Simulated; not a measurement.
Consider TaC in the rock salt structure (space group Fm-3m, No. 225).

```yaml
crystal:
  lattice:
    - [0.00000, 2.23793, 2.23793]
    - [2.23793, 0.00000, 2.23793]
    - [2.23793, 2.23793, 0.00000]
  atoms:
    - { symbol: C, position: [0.00000, 0.00000, 0.00000] }
    - { symbol: Ta, position: [0.50000, 0.50000, 0.50000] }
```

Cartesian axes are those of the cell as printed.

All numbers come from plane-wave PAW DFT at the PBE level (unnamed code 420 eV), spin-orbit coupling left out.

For the base:

The shortest interatomic distance is 223.8 pm and the band gap comes out as zero.

Modification: a free-standing slab of 2 layers (4 atoms, 2 a layer) is cut normal to the z axis, with 15 Å of vacuum and the in-plane cell held at bulk.

Question: How does this affect the shortest interatomic distance?

Answer: The shortest interatomic distance shrinks by 8.0 pm to 215.8 pm.

Question: What happens to the excess energy per area of both faces?

Answer: The excess energy per area of both faces (slab less bulk energy over the cell's area: twice a surface energy) is 3.4 J/m² (uncertain by up to 0.06 J/m²).

Question: Estimate the effect on the band gap.

Answer: The band gap is still zero.

Slab and bulk use different k-meshes, which limits the precision of the excess energy. Whether these cells are dynamically stable was not tested. All final runs are without spin polarisation. An odd electron count without spin: TaC.
